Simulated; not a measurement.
# Si on the 1x1 (111) surface of fcc Al, one in a 2x2 cell, started at the site 'bridge Al-Al (span 2.9 Å)'

Method: PBE (plane waves to 420 eV, PAW).

Set-up: 17 atoms, 7.0 Å thick at the start under the adsorbate (thin: gaps and levels are the slab's own); mesh 6x6x1; 0.1 eV smearing; dipole correction on; 8 atoms held, the rest relaxed; held to the start's symmetry, so lower structures may exist; spin-polarised, no spin-orbit, no U, no dispersion correction. The starting moment vanished. At the end it is bonded to 2 Al. In PBE this state lies 0.10 eV over the lowest of the starts that converged ('hollow Al-Al-Al over Al at depth 2.3 Å').

```json
{
  "adsorption_energy_against_an_atom_in_bulk_silicon_not_a_free_atom": "0.72 eV",
  "work_function_of_the_top_face": "4.62 eV",
  "change_of_the_work_function": "0.59 eV",
  "change_of_the_step_from_the_bottom_to_the_top_vacuum_level_against_the_clean_slab": "0.69 eV",
  "energy_released_by_relaxation": "0.25 eV",
  "height of the binding atom over the mean of the host atoms within 0.3 Å of the top one": "1.697 Å",
  "magnetic_moment_of_the_cell": "0.00 μB",
  "nearest_host_atoms_of_the_binding_atom": "Al at 2.41 Å, Al at 2.41 Å, Al at 2.78 Å",
  "largest_move_of_a_host_atom": "0.21 Å",
  "cost": "about 6 core-minutes (a rough figure)"
}
```

A negative adsorption energy means that the adsorbate is more stable on the surface than in its reference.
